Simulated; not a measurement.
A structure of (CsPbCl3)4/(CsPbBr3)4 cubic perovskite (001) superlattice on CsPbBr3 -1.0% (CsPbCl3 and CsPbBr3 held in this type, which need not be the stable form; untilted, as the cell's symmetry holds it, where a distortion can lie lower) off equilibrium:

```
CELL_PARAMETERS angstrom
      5.94000     0.00000     0.00000
      0.00000     5.94000     0.00000
      0.00000     0.00000    46.50000
ATOMIC_POSITIONS crystal
  Cs 0.00000 0.00000 0.00000
  Cl 0.50000 0.50000 0.00000
  Pb 0.50000 0.50000 0.06003
  Cl 0.50000 0.00000 0.06003
  Cl 0.00000 0.50000 0.06003
  Cs 0.00000 0.00000 0.12006
  Cl 0.50000 0.50000 0.12006
  Pb 0.50000 0.50000 0.18010
  Cl 0.50000 0.00000 0.18010
  Cl 0.00000 0.50000 0.18010
  Cs 0.00000 0.00000 0.24013
  Cl 0.50000 0.50000 0.24013
  Pb 0.50000 0.50000 0.30016
  Cl 0.50000 0.00000 0.30016
  Cl 0.00000 0.50000 0.30016
  Cs 0.00000 0.00000 0.36019
  Cl 0.50000 0.50000 0.36019
  Pb 0.50000 0.50000 0.42023
  Cl 0.50000 0.00000 0.42023
  Cl 0.00000 0.50000 0.42023
  Cs 0.00000 0.00000 0.48273
  Br 0.50000 0.50000 0.48273
  Pb 0.50000 0.50000 0.54769
  Br 0.50000 0.00000 0.54769
  Br 0.00000 0.50000 0.54769
  Cs 0.00000 0.00000 0.61266
  Br 0.50000 0.50000 0.61266
  Pb 0.50000 0.50000 0.67763
  Br 0.50000 0.00000 0.67763
  Br 0.00000 0.50000 0.67763
  Cs 0.00000 0.00000 0.74260
  Br 0.50000 0.50000 0.74260
  Pb 0.50000 0.50000 0.80756
  Br 0.50000 0.00000 0.80756
  Br 0.00000 0.50000 0.80756
  Cs 0.00000 0.00000 0.87253
  Br 0.50000 0.50000 0.87253
  Pb 0.50000 0.50000 0.93750
  Br 0.50000 0.00000 0.93750
  Br 0.00000 0.50000 0.93750
```

The numbers are results of PBE (plane waves to 420 eV, PAW), not measurements. Spin–orbit coupling is left out. Its k-point mesh 4×4×1, Fermi–Dirac width 0.01 eV.

Problem. What forces act on the atoms (eV/Å, in the order given), and what is the pressure?

Solution. 
```
atom     Fx     Fy      Fz
----  -----  -----  ------
Cs1   0.000  0.000   0.063
Cl2   0.000  0.000  -0.329
Pb3   0.000  0.000  -0.043
Cl4   0.000  0.000   0.000
Cl5   0.000  0.000   0.000
Cs6   0.000  0.000  -0.001
Cl7   0.000  0.000   0.004
Pb8   0.000  0.000  -0.003
Cl9   0.000  0.000   0.000
Cl10  0.000  0.000   0.000
Cs11  0.000  0.000   0.000
Cl12  0.000  0.000   0.004
Pb13  0.000  0.000  -0.003
Cl14  0.000  0.000  -0.001
Cl15  0.000  0.000  -0.001
Cs16  0.000  0.000   0.011
Cl17  0.000  0.000   0.022
Pb18  0.000  0.000  -0.112
Cl19  0.000  0.000  -0.003
Cl20  0.000  0.000  -0.003
Cs21  0.000  0.000  -0.055
Br22  0.000  0.000   0.348
Pb23  0.000  0.000   0.024
Br24  0.000  0.000  -0.002
Br25  0.000  0.000  -0.002
Cs26  0.000  0.000   0.000
Br27  0.000  0.000   0.002
Pb28  0.000  0.000  -0.001
Br29  0.000  0.000   0.000
Br30  0.000  0.000   0.000
Cs31  0.000  0.000  -0.001
Br32  0.000  0.000   0.001
Pb33  0.000  0.000  -0.002
Br34  0.000  0.000   0.001
Br35  0.000  0.000   0.001
Cs36  0.000  0.000  -0.009
Br37  0.000  0.000  -0.009
Pb38  0.000  0.000   0.094
Br39  0.000  0.000   0.001
Br40  0.000  0.000   0.001
```

Pressure: -0.14 GPa.
